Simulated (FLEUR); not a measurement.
A self-consistent single point of Se (P3_121, 3 atoms in the cell) with FLEUR.

Computed with PBEsol, all-electron FLAPW (FLEUR), scalar-relativistic valence.

```xyz
3
Lattice="4.4882 0.0000 0.0000 -2.2441 3.8869 0.0000 0.0000 0.0000 4.9604" Properties=species:S:1:pos:R:3 pbc="T T T"
Se     0.9779     0.0000     1.6535
Se    -0.4890     0.8469     3.3069
Se     1.7551     3.0399     0.0000
```

Reference input (self-consistent single point, DFT, PBE, all-electron FLAPW (FLEUR), scalar-relativistic valence): Kmax = 3.9 1/bohr; GmaxXC = 15.6 1/bohr; xcFunctional = pbe; jspins = 1; l_soc = F; mode = hist; fermiSmearingEnergy = 0.00073499 Htr; mesh (inpgen div1-3) = 5 5 4; inpgen gamma flag = true; Gmax = 15.6 1/bohr; numbands = 0; maxIterBroyd = 25. This run's input differs from it in these lines:

```diff
@@ -15,2 +15,3 @@
 &comp jspins=1 /
+&exco xctyp='PBEs' /
 &kpt div1=5 div2=5 div3=4 gamma=t /
@@ -27,3 +28,3 @@
       <coreElectrons ctail="T" frcor="F" kcrel="0" coretail_lmax="0"/>
-      <xcFunctional name="pbe" relativisticCorrections="F"/>
+      <xcFunctional name="PBEs" relativisticCorrections="F"/>
       <magnetism jspins="1"/>
```

Output (repeated stretches shortened):

```
 Iteration:     1   Distance:       4.64409920 me/bohr^3
 Iteration:     2   Distance:       4.38844007 me/bohr^3
 Iteration:     3   Distance:       1.03706590 me/bohr^3
 Iteration:     4   Distance:       0.27019694 me/bohr^3
 Iteration:     5   Distance:       0.16567422 me/bohr^3
   [... 4 lines left out ...]
 Iteration:    10   Distance:       0.00046136 me/bohr^3
 Iteration:    11   Distance:       0.00007594 me/bohr^3
 Iteration:    12   Distance:       0.00001753 me/bohr^3
 Iteration:    13   Distance:       0.00000771 me/bohr^3
 Reset of history
 Run finished successfully
 Stop message:
   Structural relaxation: new displacements generated

[file out, last iteration]
             iter=     14
[...]
          total density-effective poten   -1.1681775292E+04
          total charge density-energy d   -2.5904656838E+02
 Updated energy parameters for spin:           1
[...]
 fermi energy and band-weighting factors:

[...]
FERMIE:
          first approx. to ef    (T=0)  :   0.146617 htr   (energy of the highest occ. eigenvalue)
          number of occ. states  (T=0)  :        408
          first approx. to seigv (T=0)  : -49.853790 htr
          sum of weights of occ. states :  24.000000
          sum of semicore charge        :   0.000000 e
FERHIS:  Fermi-Energy by histogram:
          bandgap                     :   0.050289 htr
   [... lines left out ...]
          charge neutrality (T=0)     :   0.000000    (zero if the highest occ. eigenvalue is "entirely" occupied)
 Direct bandgap for spin            1 :    5.0288827134394976E-002  Htr
   [... lines left out ...]
 ---->    (input%tkb*entropy) TS=              0.0000000000 htr
 ---->    free energy=                     -7285.7440365887 htr
      extrapolation for T->0
 ---->    total electron energy=           -7285.7440365887 htr
 ***** TOTAL FORCES ON ATOMS *****
 TOTAL FORCE FOR ATOM TYPE=  1  X=  1.848   Y=  0.000   Z=  3.125
                       FX_TOT= 0.008495 FY_TOT= 0.000000 FZ_TOT= 0.000000
```

The run converged in 13 iterations. FLEUR gives forces in its relaxation mode, with a further iteration, so its stop message speaks of a relaxation. Against the reference run the largest force goes from 0.572 to 0.437 eV/Å and the gap on the mesh goes from 1.416 to 1.368 eV.

The starting cell comes from a database of computed structures (which also holds hypothetical and non-ambient phases and stackings), without a prior relaxation at this level. Its lattice was rescaled by a random factor within 2.5 % of one. Values depend on the basis (sphere radii, cutoffs, local orbitals), which need not be converged.

Cost on one core of a shared machine: roughly 50 s.
